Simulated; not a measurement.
An H-capped Si nanowire along [112], 24 atoms a period besides the caps, stretched and compressed along its axis from its relaxed period of 6.764 Å, atoms relaxed at each length.

The numbers are results of PBE (plane waves to 420 eV, PAW), not measurements. Mesh 1×1×6. No spin polarisation. Isolated but for its images some 11 Å away. An idealised model, cut from the bulk lattice. It keeps the period of its start, so it need not be a minimum against all distortions. Buckling under compression is shut out by the short period. Energies are free energies at a Fermi–Dirac width of 0.02 eV, from the unstrained cell.

```tsv
strain (%)	energy (meV a period)	axial force (nN)	PBE gap (eV)
-3.0	…	…	…
-1.5	+30	-0.99	2.49
0.0	0	0.00	2.47
+1.5	…	…	…
+3.0	+127	+2.00	2.41
+6.0	+501	+3.92	2.35
```

Question: Some entries are withheld; supply them.

Answer: 
- -3.0, energy (meV a period): +124
- -3.0, axial force (nN): -2.00
- -3.0, PBE gap (eV): 2.50
- +1.5, energy (meV a period): +32
- +1.5, axial force (nN): +1.01
- +1.5, PBE gap (eV): 2.44
